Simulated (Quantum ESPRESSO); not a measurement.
Input and output of a self-consistent single point for the (001) slab of AgI (cut from a parent of space group no. 186; 4 atoms in the cell) (Quantum ESPRESSO)

Computed with PBE, PSlibrary ultrasoft (PBE) pseudopotentials (plane waves; Quantum ESPRESSO).

This input was run:

```fortran
&CONTROL
 calculation = 'scf',
 prefix = 'AgI',
 outdir = './tmp',
 pseudo_dir = './',
 tprnfor = .true.,
 tefield = .true.,
 dipfield = .true.,
/
&SYSTEM
 ibrav = 0,
 nat = 4,
 ntyp = 2,
 ecutwfc = 50,
 ecutrho = 300,
 occupations = 'smearing',
 smearing = 'marzari-vanderbilt',
 degauss = 0.0036749,
 edir = 3,
 emaxpos = 0.971,
 eopreg = 0.05,
 eamp = 0.0,
/
&ELECTRONS
 conv_thr = 1.0d-10,
 mixing_beta = 0.4,
 mixing_mode = 'local-TF',
/
ATOMIC_SPECIES
Ag   107.8682  Ag.pbe-n-rrkjus_psl.1.0.0.UPF
I    126.9045  I.pbe-n-rrkjus_psl.1.0.0.UPF
ATOMIC_POSITIONS {crystal}
Ag    0.31909600    0.67107200    0.61470600
Ag    0.67788400    0.33177000    0.42763900
I     0.35922100    0.68760500    0.38669200
I     0.64379900    0.30955300    0.57095700
K_POINTS {automatic}
4 4 1  0 0 0
CELL_PARAMETERS {angstrom}
   4.65856000     0.00000000     0.00000000
  -2.32928000     4.03443100     0.00000000
   0.00000000     0.00000000    20.69820000
```

Log, with long lists cut:

```
     Presently no symmetry can be used with electric field

     file Ag.pbe-n-rrkjus_psl.1.0.0.UPF: wavefunction(s)  5S renormalized
     file I.pbe-n-rrkjus_psl.1.0.0.UPF: wavefunction(s)  5S renormalized
     G-vector sticks info
     --------------------
     sticks:   dense  smooth     PW     G-vecs:    dense   smooth      PW
     Sum        1615    1069    313               230261   125469   20845

     bravais-lattice index     =            0
     lattice parameter (alat)  =       8.8034  a.u.
     unit-cell volume          =    2625.2047 (a.u.)^3
     number of atoms/cell      =            4
     number of atomic types    =            2
     number of electrons       =        36.00
     number of Kohn-Sham states=           22
     kinetic-energy cutoff     =      50.0000  Ry
     charge density cutoff     =     300.0000  Ry
     scf convergence threshold =      1.0E-10
     mixing beta               =       0.4000
     number of iterations used =            8  local-TF  mixing
     Exchange-correlation= PBE
                           (   1   4   3   4   0   0   0)

     crystal axes: (cart. coord. in units of alat)
               a(1) = (   1.000000   0.000000   0.000000 )
               a(2) = (  -0.500000   0.866025   0.000000 )
               a(3) = (   0.000000   0.000000   4.443047 )

     reciprocal axes: (cart. coord. in units 2 pi/alat)
               b(1) = (  1.000000  0.577350 -0.000000 )
               b(2) = (  0.000000  1.154701  0.000000 )
               b(3) = (  0.000000 -0.000000  0.225071 )

     ./Ag.pbe-n-rrkjus_psl.1.0.0.UPF
     Pseudo is Ultrasoft + core correction, Zval = 11.0
     Using radial grid of 1237 points,  6 beta functions with:
     Q(r) pseudized with 0 coefficients

     ./I.pbe-n-rrkjus_psl.1.0.0.UPF
     Pseudo is Ultrasoft + core correction, Zval =  7.0
     Using radial grid of 1247 points,  6 beta functions with:
     Q(r) pseudized with 0 coefficients

     atomic species   valence    mass     pseudopotential
     Ag               11.00   107.86820     Ag( 1.00)
     I                 7.00   126.90450     I ( 1.00)

     No symmetry found

   Cartesian axes

     site n.     atom                  positions (alat units)
         1        Ag     tau(   1) = (  -0.0164400   0.5811654   2.7311675  )
         2        Ag     tau(   2) = (   0.5119990   0.2873212   1.9000201  )
         3        I      tau(   3) = (   0.0154185   0.5954834   1.7180906  )
         4        I      tau(   4) = (   0.4890225   0.2680807   2.5367887  )

     number of k points=    10  Marzari-Vanderbilt smearing, width (Ry)=  0.0037
                       cart. coord. in units 2pi/alat
        k(    1) = (   0.0000000   0.0000000   0.0000000), wk =   0.1250000
        k(    2) = (   0.0000000   0.2886752   0.0000000), wk =   0.2500000
        k(    3) = (   0.0000000  -0.5773503   0.0000000), wk =   0.1250000
   [... 7 lines left out ...]

     Dense  grid:   230261 G-vectors     FFT dimensions: (  50,  50, 216)

     Smooth grid:   125469 G-vectors     FFT dimensions: (  40,  40, 180)

     Initial potential from superposition of free atoms

     starting charge      35.9991, renormalised to      36.0000

     negative rho (up, down):  1.356E-04 0.000E+00

     Adding external electric field

     Computed dipole along edir(3) :
        Dipole                0.0004 Ry au,          0.0009 Debye
        Dipole field          0.0000 Ry au,

        Potential amp.       -0.0001 Ry
        Total length         37.1582 bohr

     Self-consistent Calculation

     iteration #  1     ecut=    50.00 Ry     beta= 0.40
     Davidson diagonalization with overlap
     ethr =  1.00E-02,  avg # of iterations =  3.5

     Threshold (ethr) on eigenvalues was too large:
     Diagonalizing with lowered threshold

     Davidson diagonalization with overlap
     ethr =  3.57E-04,  avg # of iterations =  4.3

     negative rho (up, down):  6.058E-07 0.000E+00

     Adding external electric field

     Computed dipole along edir(3) :
        Dipole                0.0252 Ry au,          0.0641 Debye
        Dipole field          0.0001 Ry au,

        Potential amp.       -0.0090 Ry
        Total length         37.1582 bohr

     total energy              =    -235.29429938 Ry
     estimated scf accuracy    <       0.11205983 Ry

     iteration #  2     ecut=    50.00 Ry     beta= 0.40
     Davidson diagonalization with overlap
     ethr =  3.11E-04,  avg # of iterations =  1.6

     Adding external electric field

     Computed dipole along edir(3) :
        Dipole                0.0859 Ry au,          0.2184 Debye
        Dipole field          0.0004 Ry au,

        Potential amp.       -0.0306 Ry
        Total length         37.1582 bohr

     total energy              =    -235.28300494 Ry
     estimated scf accuracy    <       0.06568301 Ry

     iteration #  3     ecut=    50.00 Ry     beta= 0.40
     Davidson diagonalization with overlap
     ethr =  1.82E-04,  avg # of iterations =  3.3

     Adding external electric field

     Computed dipole along edir(3) :
        Dipole                0.1974 Ry au,          0.5018 Debye
        Dipole field          0.0009 Ry au,

        Potential amp.       -0.0702 Ry
        Total length         37.1582 bohr

     total energy              =    -235.28163033 Ry
     estimated scf accuracy    <       0.02658249 Ry

   [... 15 blocks of this kind left out ...]

     iteration # 19     ecut=    50.00 Ry     beta= 0.40
     Davidson diagonalization with overlap
     ethr =  1.74E-12,  avg # of iterations =  2.0

     negative rho (up, down):  6.185E-05 0.000E+00

     Adding external electric field

     Computed dipole along edir(3) :
        Dipole                0.4700 Ry au,          1.1946 Debye
        Dipole field          0.0022 Ry au,

        Potential amp.       -0.1672 Ry
        Total length         37.1582 bohr

     total energy              =    -235.28154372 Ry
     estimated scf accuracy    <          2.8E-10 Ry

     iteration # 20     ecut=    50.00 Ry     beta= 0.40
     Davidson diagonalization with overlap
     ethr =  7.65E-13,  avg # of iterations =  2.4

     negative rho (up, down):  6.139E-05 0.000E+00

     Adding external electric field

     Computed dipole along edir(3) :
        Dipole                0.4700 Ry au,          1.1946 Debye
        Dipole field          0.0022 Ry au,

        Potential amp.       -0.1672 Ry
        Total length         37.1582 bohr

     End of self-consistent calculation

          k = 0.0000 0.0000 0.0000 ( 15605 PWs)   bands (ev):

   -14.8979 -13.3300  -6.5478  -6.3787  -6.1290  -5.4264  -5.3977  -5.2187
    -5.0992  -4.8426  -4.3791  -4.2204  -4.1913  -2.7830  -2.7500  -2.5095
    -1.3287  -1.2906  -0.6865   1.0566   1.4244   2.7283

          k = 0.0000 0.2887 0.0000 ( 15661 PWs)   bands (ev):

   -14.8082 -13.2366  -6.5519  -6.2149  -6.0305  -5.4338  -5.4101  -5.2126
    -4.9350  -4.8764  -4.4652  -4.2265  -4.1547  -3.8283  -3.2466  -2.6622
    -2.3137  -1.8249  -0.0240   1.8507   2.2486   3.0060

   [... 8 blocks of this kind left out ...]

     the Fermi energy is    -0.9285 ev

!    total energy              =    -235.28154372 Ry
     estimated scf accuracy    <          1.8E-11 Ry
     smearing contrib. (-TS)   =      -0.00000000 Ry
     internal energy E=F+TS    =    -235.28154372 Ry

     The total energy is F=E-TS. E is the sum of the following terms:
     one-electron contribution =    -765.19792202 Ry
     hartree contribution      =     399.67053615 Ry
     xc contribution           =     -76.14136485 Ry
     ewald contribution        =     206.38614971 Ry
     electric field correction =       0.00105729 Ry

     convergence has been achieved in  20 iterations

     negative rho (up, down):  6.139E-05 0.000E+00

     Forces acting on atoms (cartesian axes, Ry/au):

     atom    1 type  1   force =     0.00119124   -0.01267107   -0.01508485
     atom    2 type  1   force =     0.00131125    0.01142118   -0.00836928
     atom    3 type  2   force =    -0.00151152   -0.01217891    0.00353275
     atom    4 type  2   force =    -0.00099097    0.01342880    0.01992138

     Total force =     0.036510     Total SCF correction =     0.000010

   JOB DONE.
```

The run converged in 20 iterations.

The starting cell comes from a database of computed structures (which also holds hypothetical and non-ambient phases and stackings), without a prior relaxation at this level. The slab is cut from that crystal, and its faces are unrelaxed. Its atoms were displaced at random. Spin polarisation is off, though cut faces can carry moments; a gap of a slab can lie between surface states.

Cost on one core of a shared machine: roughly 3 min.
